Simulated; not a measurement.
Consider the following.

```
CELL_PARAMETERS angstrom
      4.23396     0.00000     0.00000
      0.00000     4.23396     0.00000
      2.11698    -2.11698     2.97346
ATOMIC_POSITIONS crystal
  Ca 0.00000 0.00000 0.00000
  Se 0.50000 0.50000 0.00000
```

No spin polarisation.

The values are results of an electronic-structure code, PBE, PAW, cutoff 420 eV, spin-orbit coupling left out, not measurements. k-mesh 10×10×10 (Γ-centred); smearing 0.05 eV (Fermi–Dirac).

Q: Predict the smallest direct gap, in-plane stress and space group.

A: The smallest direct gap is 2.99 eV, the mean in-plane stress (compression positive) is -0.6 GPa and the space group is I4/mmm (No. 139).

The cells carry an imposed strain or load. No phonon test of stability was made. The cell was made from CaSe in the rock salt structure (space group Fm-3m, No. 225) by this change: biaxial strain +0.50 %, plane normal [001], relaxed out of plane.
